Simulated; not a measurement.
Base system: a 28-atom supercell of WC (space group P-6m2, No. 187; a = 2.898 Å, c = 2.828 Å) at its relaxed geometry.

Level of theory: Kohn–Sham DFT with the PBEsol functional, run with PAW and 420 eV plane waves, no SOC.

One neutral defect a cell, atoms relaxed at fixed cell.

One change was made to it. Results:

The largest displacement of a host atom from its site in the perfect cell is 0.07 Å; the pressure goes from zero to 8.0 GPa.

**Question.** What was done to the base?
A. Li interstitial (started 1.82 Å from the nearest host atom)
B. W on a C site (antisite)
C. Mo on a W site, symmetric start

**Answer.** A, Li interstitial (started 1.82 Å from the nearest host atom). For comparison, the pressure in the other runs: Mo on a W site, symmetric start gives -0.4 GPa; W on a C site (antisite) gives 23.7 GPa.

In so small a cell the defect repeats every few ångströms: this is an ordered compound, not a dilute defect. Defects with a symmetric start kept the site's symmetry and may sit on a saddle; the others started slightly shaken. The final runs are not spin-polarised.
